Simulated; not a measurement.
Structure of molten Si₂₄C₁₆N₃₂ (periodic cell): The frame is taken from the liquid, at a set temperature of 3100 K (mean kinetic temperature of the stretch 3003 K), run with the CHGNet potential and a short-range wall. N atoms were pushed apart under 1.9 Å during the dynamics, to hinder bonds among them. The volume is set by the preparation, not predicted. It is a model cell: composition and starting density were chosen by hand, and all elements were melted together. Levels lie close to the Fermi energy in this frame, and no moments were tried. The stretch lasted under a few ps.

```
CELL_PARAMETERS angstrom
      9.68857     0.00000     0.00000
      0.00000     9.68857     0.00000
      0.00000     0.00000     9.68857
ATOMIC_POSITIONS crystal
  Si 0.21123 0.85789 0.39788
  Si 0.00215 0.23805 0.45107
  Si 0.01296 0.60822 0.88084
  Si 0.10961 0.90280 0.78318
  Si 0.50233 0.87555 0.06903
  Si 0.12924 0.44697 0.17780
  Si 0.18424 0.30850 0.73820
  Si 0.08215 0.09147 0.18132
  Si 0.65302 0.46490 0.62244
  Si 0.58979 0.43854 0.20089
  Si 0.15223 0.03337 0.53302
  Si 0.16125 0.66692 0.66892
  Si 0.90572 0.59453 0.15682
  Si 0.61878 0.97153 0.27648
  Si 0.77146 0.75315 0.79011
  Si 0.28302 0.04769 0.87006
  Si 0.41518 0.50756 0.74333
  Si 0.63776 0.68002 0.33363
  Si 0.94750 0.20234 0.02817
  Si 0.85991 0.84932 0.07688
  Si 0.25561 0.42885 0.45242
  Si 0.88807 0.44646 0.49466
  Si 0.60749 0.07320 0.81761
  Si 0.82429 0.00864 0.58915
  C  0.34279 0.28280 0.16782
  C  0.99341 0.62570 0.43763
  C  0.99294 0.58809 0.57391
  C  0.71838 0.16623 0.49562
  C  0.71857 0.31684 0.83062
  C  0.39720 0.68533 0.91904
  C  0.74990 0.20683 0.23340
  C  0.20013 0.22696 0.96938
  C  0.80524 0.84378 0.42059
  C  0.88723 0.19641 0.24773
  C  0.23475 0.68285 0.30254
  C  0.86888 0.63832 0.66706
  C  0.38300 0.89646 0.28776
  C  0.05999 0.73829 0.33207
  C  0.52973 0.57265 0.44769
  C  0.40158 0.19748 0.57138
  N  0.68507 0.92058 0.12627
  N  0.63741 0.25930 0.19059
  N  0.76913 0.23400 0.91571
  N  0.48449 0.68077 0.99404
  N  0.70601 0.59583 0.21145
  N  0.45797 0.12723 0.68271
  N  0.22662 0.57889 0.24278
  N  0.74578 0.99092 0.73837
  N  0.11344 0.02840 0.34208
  N  0.14039 0.12156 0.70038
  N  0.92887 0.52072 0.35552
  N  0.48072 0.98310 0.91648
  N  0.85991 0.68844 0.95035
  N  0.28063 0.45095 0.64165
  N  0.99748 0.49547 0.06200
  N  0.88738 0.91520 0.48579
  N  0.18980 0.73166 0.84605
  N  0.01633 0.03269 0.05035
  N  0.31707 0.24654 0.90217
  N  0.98312 0.76139 0.18070
  N  0.63646 0.31231 0.72821
  N  0.61035 0.45952 0.43827
  N  0.65184 0.07578 0.42114
  N  0.42022 0.37646 0.17581
  N  0.52721 0.59585 0.60816
  N  0.65401 0.83765 0.41333
  N  0.34964 0.83227 0.16513
  N  0.07254 0.42328 0.82369
  N  0.76476 0.56207 0.69305
  N  0.25052 0.16952 0.10328
  N  0.37523 0.28106 0.47349
  N  0.16977 0.81879 0.58068
```

Calculation: PBE, scalar-relativistic without spin-orbit coupling (plane waves to 420 eV, PAW). Sampling: the zone centre alone; Fermi-Dirac width 0.1 eV; no spin polarisation. One k-point is coarse where levels lie close to the Fermi energy, as here: forces can move by some tenths of an eV/Å on a denser mesh.

Q: What static pressure (without the ions' kinetic part) does the frame have on this sampling and cutoff?

A: 0.76 GPa

Q: What forces act on the atoms?

A: 
```
atom     Fx     Fy     Fz
----  -----  -----  -----
Si1   -0.21  -1.44  -1.46
Si2   -0.97  -0.95  -0.53
Si3    1.92  -3.56   0.95
Si4   -0.01  -0.57   0.76
Si5   -0.17   0.15  -2.81
Si6   -0.27  -2.05  -0.04
Si7   -0.88   1.30   1.66
Si8    4.11   1.90   7.68
Si9   -2.02  -3.99  -2.02
Si10   1.67  -1.83   0.94
Si11  -0.72   3.77   0.94
Si12  -0.35  -2.06   0.85
Si13  -3.41   2.37   3.28
Si14  -2.52   0.75   3.88
Si15  -0.52   0.11   0.61
Si16   2.59   1.12  -0.81
Si17   0.76   1.37  -0.09
Si18  -1.26   1.77   3.20
Si19  -1.09   1.80  -1.86
Si20   1.60   0.42  -0.37
Si21   0.91  -2.11   1.49
Si22  -1.51  -5.40   4.66
Si23  -1.73  -0.33  -1.76
Si24  -3.86  10.03   6.76
C25   -4.63  -3.19  -0.84
C26    0.68   3.34  -8.07
C27    0.00   1.30   3.77
C28   -1.75  -3.55  -1.73
C29    0.60  -1.45  -0.16
C30   -5.60  -1.57  -7.35
C31    1.12   2.03  -1.24
C32    0.81  -1.93   2.55
C33   -2.64  -4.13  -2.47
C34    0.74   0.00  -0.05
C35   -1.44   4.95   3.58
C36    3.65   1.25   0.42
C37    0.02  -1.03  -2.19
C38   -1.70   0.59   0.84
C39   -0.66   0.46   3.16
C40    3.22  -1.37   3.17
N41    0.40  -1.67  -2.25
N42    1.47   0.08   0.75
N43    1.05  -0.57   1.38
N44    7.63   1.75   6.99
N45    1.49  -2.46  -3.71
N46   -2.81   1.73  -4.12
N47    0.39  -4.37  -4.12
N48   -1.03  -0.61   1.25
N49    1.38  -0.93   0.62
N50    0.86   1.32  -0.53
N51    1.89   4.63  -6.58
N52   -0.24   0.15   0.94
N53    0.11   2.04   0.29
N54   -1.55   0.61  -0.12
N55    2.03  -0.78  -1.29
N56    4.70  -5.27  -4.77
N57   -4.15  -1.63  -1.63
N58   -5.00  -3.21  -6.08
N59   -1.41   1.40  -4.36
N60   -0.16  -2.29   3.01
N61    0.74   2.44  -0.26
N62    0.03  -2.18  -2.00
N63    1.74   3.90   1.87
N64    1.10   1.50   0.13
N65   -2.19   0.10  -1.14
N66    1.87   0.56  -0.77
N67    2.30   3.02   2.34
N68   -0.16   1.04  -0.66
N69    1.62   0.99   2.18
N70    0.41   1.67   2.25
N71    0.10  -2.75   1.72
N72    0.93   1.57  -0.64
```
(forces in eV/Å)
